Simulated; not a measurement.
Consider the formation energy of CuF2 (P2₁/c) from the elements. Reaction: Cu (fcc) + F2 (gas) → CuF2 (P2₁/c). Negative: the products are lower in energy. The value is per atom of the solid.

CuF2 (P2₁/c), 6 atoms in the cell; metallic (partly filled levels) with PBE; spin state with PBE: parallel moments, net moment 2.0 μB a cell, k-point mesh 10×8×8 on the run's own vectors.
```xyz
6
Lattice="3.3265 0.0000 -0.0065 0.0000 -4.5782 0.0000 -0.5982 0.0000 -4.6298" Properties=species:S:1:pos:R:3 pbc="T T T"
Cu     3.0274    -2.2891    -2.3215
Cu     1.6633     0.0000    -0.0033
F      3.1030    -3.6640    -0.9588
F     -0.3748    -0.9142    -3.6775
F      1.5876    -1.3749    -1.3659
F      1.1406    -3.2033    -3.2705
```

Cu (fcc, Fm-3m), 1 atom in the cell; spin state with PBE: run without spin, k-point mesh 28×28×28 on the run's own vectors. Conventional cell: a = 3.563 Å, b = 3.563 Å, c = 3.563 Å, α = 90.00°, β = 90.00°, γ = 90.00°.

An isolated F2 molecule (singlet) in a box of 11 × 11 × 13 Å.

Plane-wave PAW calculations with the program, its default PAW set, cutoff 420 eV, 500 eV for r2SCAN. The structures are at rest with PBE+D3(BJ); other levels are single points on them. HSE06 runs on coarser k-point meshes, mended by the PBE difference between the two meshes. Some cells are metallic or hold partly filled levels, where a hybrid on a coarse mesh is less sure. Neutral cells; Fermi-Dirac smearing of at most 0.10 eV in the solids, energies taken to zero width. The lattices are those relaxed with PBE+D3(BJ), so at other levels the solids can be strained, which adds to the spread. A dispersion term (D3(BJ), or D4 for r2SCAN) was computed beside these levels and is taken off wherever the name lacks it. The PAW files were made for PBE and serve at the other functionals too. Space groups of crystals are read within 0.01 Å. Nuclei at rest; no vibrational terms. Cells are local rest points, mostly with their start's symmetry. The d electrons get no Hubbard U. Spin states are those reached from the starting moments, not proven ground states. The state moves with the level: CuF2 (P2₁/c) is free of partly filled levels with r2SCAN+D4 but metallic or partly filled with PBE. The state moves with the level: CuF2 (P2₁/c) is free of partly filled levels with HSE06 but metallic or partly filled with PBE. Where moments are parallel, another order may lie lower.

**Question.** What value does PBE+D3(BJ) give?

**Answer.** -1.44 eV/atom, for Cu (fcc) + F2 (gas) → CuF2 (P2₁/c).

**Question.** What do the other levels give, and how wide is the spread?

**Answer.** 
| Level | value (eV/atom) | less PBE+D3(BJ) |
|---|---|---|
| PBE | -1.50 | -0.06 |
| r2SCAN+D4 | -1.82 | -0.38 |
| HSE06 | -1.86 | -0.42 |

The levels shown span 0.42 eV/atom, from HSE06 (-1.86) to PBE+D3(BJ) (-1.44).
